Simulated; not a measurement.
Worked example: self-consistent single point of SiNi (Pm, 8 atoms in the cell) in the unnamed code.

Method: PBE (plane waves, PAW; the unnamed code).

```yaml
crystal:
  lattice:
    - [5.15696, 0.00000, 0.00000]
    - [0.00000, 3.33126, 0.00000]
    - [0.00000, 0.00000, 5.58649]
  atoms:
    - { symbol: Si, position: [0.82109, 0.75000, 0.59127] }
    - { symbol: Si, position: [0.17891, 0.25000, 0.41768] }
    - { symbol: Si, position: [0.67891, 0.25000, 0.08232] }
    - { symbol: Si, position: [0.32109, 0.75000, 0.91768] }
    - { symbol: Ni, position: [0.50795, 0.25000, 0.68852] }
    - { symbol: Ni, position: [0.49205, 0.75000, 0.31148] }
    - { symbol: Ni, position: [0.99205, 0.75000, 0.18852] }
    - { symbol: Ni, position: [0.00795, 0.25000, 0.81148] }
```

Reference input (self-consistent single point, DFT, PBE, plane waves, default PAW files): basis.ecutwfc = 420 eV; kpoints.mp_grid.grid = 6 8 5; hamiltonian.xc = pbe; hamiltonian.pseudopotentials = {kind: paw} (the program's default PAW files); scf.occupations.method = gaussian; scf.occupations.width = 0.1 eV. This run's input differs from it in these lines:

Unnamed-code input:
```diff
@@ -17,3 +17,3 @@
 kpoints:
-  mp_grid: { grid: [6, 8, 5] }
+  mp_grid: { grid: [10, 13, 8] }
 hamiltonian:
@@ -22,3 +22,3 @@
 scf:
-  occupations: { method: gaussian, width: 0.1 }
+  occupations: { method: fermi_dirac, width: 0.3 }
 output:
```

Output, abridged:

```
SCF iter   1: F=—  HF=-25906.473596 eV  |F-HF|=—  |Δ(HF+E_count)|=         —  Δρ=3.54e-3  dr2=7.37e-3  ethr=1.77e-3  ⟨swp⟩=6.2  Hψ=62470  notcnv=0
all-band conjugate gradients solve this SCF's bands
preconditioner: auto → Kerker (q_TF=auto, 2.689 Å⁻¹)
SCF iter   2: F=—  HF=-25906.473390 eV  |F-HF|=—  |Δ(HF+E_count)|=   2.07e-4  Δρ=2.20e-3  dr2=3.64e-3  ethr=8.37e-6  ⟨swp⟩=2.0  Hψ=26014  notcnv=0
SCF iter   3: F=—  HF=-25906.473243 eV  |F-HF|=—  |Δ(HF+E_count)|=   1.47e-4  Δρ=1.10e-3  dr2=5.98e-4  ethr=4.14e-6  ⟨swp⟩=2.5  Hψ=24137  notcnv=0
SCF iter   4: F=—  HF=-25906.473190 eV  |F-HF|=—  |Δ(HF+E_count)|=   5.33e-5  Δρ=2.17e-4  dr2=3.11e-5  ethr=6.80e-7  ⟨swp⟩=2.6  Hψ=22782  notcnv=0
SCF iter   5: F=—  HF=-25906.473182 eV  |F-HF|=—  |Δ(HF+E_count)|=   7.26e-6  Δρ=1.41e-4  dr2=1.18e-5  ethr=3.54e-8  ⟨swp⟩=1.2  Hψ=17491  notcnv=0
SCF iter   6: F=—  HF=-25906.473181 eV  |F-HF|=—  |Δ(HF+E_count)|=   1.89e-6  Δρ=1.82e-5  dr2=3.35e-7  ethr=1.34e-8  ⟨swp⟩=2.7  Hψ=24522  notcnv=0
SCF iter   7: F=-25906.473180 eV  HF=-25906.473181 eV  |F-HF|=5.32e-8  |Δ(HF+E_count)|=   8.67e-9  Δρ=9.97e-6  dr2=6.57e-8  ethr=1.14e-10  ⟨swp⟩=5.3  Hψ=64212  notcnv=0
SCF 1 converged in 7 iterations: F = -25906.473180 eV  dr2 = 6.57e-8
Free energy (F): -25906.473180 eV
Internal energy: -25905.697692 eV  (E = F + TS)
E sigma→0 (E₀):  -25906.085436 eV
Entropy (-TS):   -0.775488 eV (-96.936 meV/atom)
Fermi energy:    14.880439 eV
--- Forces (eV/Å), atoms counted from 1 ---
  atom   1  Si    -0.07688665     0.00000000    -0.48077648
  atom   2  Si    -0.07955748     0.00000000    -0.03062201
  atom   3  Si    -0.04660922     0.00000000     0.10019128
  atom   4  Si     0.06001503     0.00000000     0.02255457
  atom   5  Ni     0.02012370     0.00000000     0.00396149
  atom   6  Ni     0.06384254     0.00000000     0.12637650
  atom   7  Ni    -0.08050395     0.00000000     0.08990985
  atom   8  Ni     0.13956048     0.00000000     0.16840750
--- Stress (GPa, compression-positive) ---
        3.650298       0.000000       0.051349
        0.000000       4.645012       0.000000
        0.051348       0.000000       4.625245
  P = ⅓ Tr σ = 4.3069 GPa (43.069 kbar)
  The stress holds the Pulay correction. Without it, at fixed plane waves, as pw.x and ABINIT print it: P = 4.2569 GPa
```

The run converged in 7 iterations. Against the reference run the free energy drops by 45.6 meV/atom, the pressure goes from 3.46 to 4.31 GPa and the largest force goes from 0.468 to 0.487 eV/Å.

The starting cell comes from a database of computed structures (which also holds hypothetical and non-ambient phases and stackings), without a prior relaxation at this level. Its lattice was rescaled by up to half a per cent. One atom was moved a little off its site on purpose. Spin polarisation is off. With a pressure of about 4 GPa the cell is away from its equilibrium volume at this level. The unnamed code's pressure includes its estimate of the finite-basis (Pulay) stress.

Cost on one core of a shared machine: roughly 3 min.
